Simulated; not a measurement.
# Slip on {100} along <100> across bcc crystals

The numbers are results of PBE (plane waves to 420 eV, PAW), not measurements.

Tilted periodic cells with one fault, atoms relaxed along the normal alone, height of the stack held; peaks read from 12 or 18 points a line.

Spin-orbit coupling is left out.

```tsv
material	highest fault energy (J/m²)
V (bcc), cut in the gap of 1.50 Å	___
Mo (bcc), cut in the gap of 1.58 Å	2.89
Na (bcc), cut in the gap of 2.10 Å	0.17
Li (bcc), cut in the gap of 1.72 Å	0.34
Nb (bcc), cut in the gap of 1.66 Å	2.02
K (bcc), cut in the gap of 2.64 Å	0.099
Ba (bcc), cut in the gap of 2.51 Å	___
```

Problem. Some entries are withheld; supply them.

Solution. 
- V (bcc), cut in the gap of 1.50 Å, highest fault energy (J/m²): 2.09
- Ba (bcc), cut in the gap of 2.51 Å, highest fault energy (J/m²): 0.35
